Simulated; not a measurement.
**Report: WO3 (Pm-3m), uniaxial stress along [001]**

Cell and atoms are relaxed with PBEsol to each stress (compression positive); bands and masses by PBEsol with spin-orbit coupling, rigid bands (plane waves, PAW). Strains are changes of length against the unloaded cell.

Space group Pm-3m (No. 221); a = 3.7993 Å, b = 3.7993 Å, c = 3.7993 Å, α = 90.00°, β = 90.00°, γ = 90.00°

```json
[
 {"atom": "W", "site": "1a", "symmetry": "m-3m", "x": "0.0000", "y": "0.0000", "z": "0.0000"},
 {"atom": "O", "site": "3d", "symmetry": "4/mm.m", "x": "0.0000", "y": "0.0000", "z": "0.5000"}
]
```

```tsv
stress (GPa)	strain [001] (%)	strain [100] (%)	gap (eV)	mₑ* [001]	mₑ* [100]	mₕ* [001]	mₕ* [100]
-2.00	0.32	-0.02	0.388	0.27	0.26	1.71	2.2
-1.00	0.16	-0.01	0.392	0.27	0.26	1.83	2.1
0	0	0	0.397	0.26	0.26	1.98	1.98
1.00	-0.15	0.01	0.397	0.26	0.26	2.2	1.90
2.00	-0.31	0.02	0.394	0.26	0.27	2.4	1.82
```

[001] is the direction of the load; [010] strains as [100]. Masses are conductivity masses at 300 K in electron masses.

Task: From the two loads next to zero, find the Young modulus and the ratio of transverse to axial strain.

Result: Between -1.00 and 1.00 GPa the strain along [001] changes by -0.31 % and that along [100] by 0.02 %. The modulus is 2.00/0.0031 = 650 GPa and the ratio of the strains 0.06 (PBEsol, atoms relaxed). Along [001] C₁₁ = E(1 − ν)/((1 + ν)(1 − 2ν)) and C₁₂ = C₁₁ν/(1 − ν), which gives C₁₁ ≈ 650 GPa and C₁₂ ≈ 45 GPa.

Task: How fast does the gap move on either side of zero load?

Result: Under tension, (0.388 − 0.397) eV over -2.00 GPa = 5 meV/GPa, or about -3 eV per unit strain; under compression, (0.394 − 0.397) eV over 2.00 GPa = -2 meV/GPa, or about 1.0 eV per unit strain. The two slopes differ in sign. Band edges are resolved to about 0.002 eV, so the fall under tension is clear, while the smaller one under compression is close to the resolution.

Masses are those of dilute carriers in rigid bands with one relaxation time, without polarons. Third decimals of gaps are kept for the arithmetic. Every relaxation keeps the starting phase (space group P4/mmm under this load), so a transition, a distortion that breaks the symmetry or fracture can't show.

WO3 (Pm-3m) is not the form stable at room temperature and pressure; it is a metastable, high-pressure, high- or low-temperature or hypothetical form.
